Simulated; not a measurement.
## Hypothetical P4_2/mnm BeBr2: Be → Mg

Base system: BeBr₂ (space group P4_2/mnm, No. 136; a = 7.254 Å, c = 3.315 Å; a hypothetical phase, not in the database extracts checked; made of chains).

It is then changed as follows: full substitution Be → Mg, then cell and atoms are relaxed.

Method: PBE, no spin-orbit coupling. k-mesh 5×5×8 (Γ-centred); smearing 0.05 eV (Fermi–Dirac), for the changed cell.

The volume per atom drops by 1.356 Å³ to 27.72 Å³ and the c/a ratio rises by 0.1524 (0.457 → 0.610). The shortest interatomic distance rises by 0.374 Å (2.287 Å → 2.661 Å) and the band gap decreases by 0.764 eV to 3.06 eV. The gap is now direct at Γ (in the base the valence-band top lies between M and Γ, only 0.003 eV above its value at Γ) and the width of the top valence band rises by 0.07 eV to 1.06 eV. The electron mass becomes 0.26 mₑ along c, 0.29 mₑ across (at Γ) (base: 0.28 mₑ along c, 0.42 mₑ across (at Γ)) and the valence-band top at Γ (three highest levels, from the VBM) comes out as 0.00, -0.33, -0.33 eV.

Effective masses come from finite differences of ±0.01 Å⁻¹. No phonon test of stability was made. As relaxed here, MgBr2 is a hypothetical phase, not in the database extracts checked. MgBr2 changed shape markedly on relaxing and left the parent's chain structure: Mg has six Br neighbours, where Be has four. No dispersion term is included, though the BeBr2 base is made of chains, so the spacings between them can come out too wide.
